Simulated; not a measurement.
Base system: Na in the bcc (W type) structure (space group Im-3m, No. 229; a = 4.171 Å).

Modification: H takes the place of Na on all its sites; the structure is relaxed again.

Levels (PAW): PBEsol (420 eV, no spin-orbit coupling); r2SCAN (500 eV, spin-orbit coupling left out).

The geometry is relaxed with PBEsol.

PBEsol pressure: 0.0 GPa

Question: Predict the pressure from r2SCAN.

Answer: The pressure goes from zero to 0.4 GPa.

Single points use the geometry relaxed with PBEsol. Their cutoffs differ, which shifts pressures a little. No phonon test of stability was made.
